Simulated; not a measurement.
A structure of (Hf,Ta)O(O,N) alloy cell HfTaNO3 (baddeleyite start) off equilibrium:

```yaml
crystal:
  lattice:
    - [4.21179, -0.00464, 5.22564]
    - [-5.09292, 5.13761, -0.00264]
    - [-5.08687, -5.13162, 0.00162]
  atoms:
    - { symbol: Ta, position: [0.71622, 0.93883, 0.48531] }
    - { symbol: Hf, position: [0.70689, 0.44863, 0.98376] }
    - { symbol: Ta, position: [0.29070, 0.55267, 0.02255] }
    - { symbol: Hf, position: [0.29001, 0.05669, 0.51243] }
    - { symbol: Hf, position: [0.79794, 0.02215, 0.06335] }
    - { symbol: Ta, position: [0.77979, 0.50728, 0.55165] }
    - { symbol: Ta, position: [0.21780, 0.48116, 0.44355] }
    - { symbol: Hf, position: [0.20745, 0.98767, 0.94380] }
    - { symbol: N, position: [0.96723, 0.12987, 0.40098] }
    - { symbol: O, position: [0.97639, 0.63619, 0.88211] }
    - { symbol: N, position: [0.03929, 0.38110, 0.11734] }
    - { symbol: O, position: [0.02573, 0.85148, 0.61133] }
    - { symbol: N, position: [0.54192, 0.61833, 0.36141] }
    - { symbol: O, position: [0.51981, 0.10863, 0.86971] }
    - { symbol: O, position: [0.46173, 0.88210, 0.13535] }
    - { symbol: N, position: [0.48130, 0.39878, 0.62589] }
    - { symbol: O, position: [0.34680, 0.79650, 0.47700] }
    - { symbol: O, position: [0.34269, 0.31247, 0.97300] }
    - { symbol: O, position: [0.65067, 0.69899, 0.02536] }
    - { symbol: O, position: [0.65107, 0.19161, 0.51820] }
    - { symbol: O, position: [0.15370, 0.52885, 0.69944] }
    - { symbol: O, position: [0.14759, 0.01879, 0.19162] }
    - { symbol: O, position: [0.84634, 0.97953, 0.79309] }
    - { symbol: O, position: [0.84096, 0.47169, 0.31176] }
```

All values below come from r2SCAN (plane waves to 500 eV, PAW). No spin–orbit coupling; the runs are not spin-polarised. Its k-point mesh 4×4×4, Fermi–Dirac width 0.01 eV.

Problem. What forces act on the atoms (eV/Å, in the order given), and what is the pressure?

Solution. 
```
atom      Fx      Fy      Fz
----  ------  ------  ------
Ta1   -0.258   0.061   0.256
Hf2    0.021   0.091   0.349
Ta3    0.035   0.268  -0.186
Hf4   -0.221   0.013  -0.440
Hf5   -0.151  -0.173  -0.236
Ta6    0.163   0.026   0.221
Ta7   -0.076   0.387   0.058
Hf8    0.026  -0.017   0.092
N9    -0.219  -0.008   0.200
O10    0.025  -0.149   0.003
N11    0.268   0.014   0.047
O12   -0.144   0.054  -0.412
N13    0.054  -0.100  -0.342
O14   -0.025  -0.066  -0.045
O15   -0.015  -0.097   0.078
N16   -0.088   0.043   0.103
O17    0.214  -0.200   0.214
O18   -0.230  -0.051  -0.081
O19    0.077  -0.055  -0.138
O20    0.150   0.066   0.120
O21    0.087  -0.181  -0.067
O22    0.311   0.164   0.053
O23    0.112   0.161   0.083
O24   -0.113  -0.252   0.071
```

Pressure: -5.47 GPa.
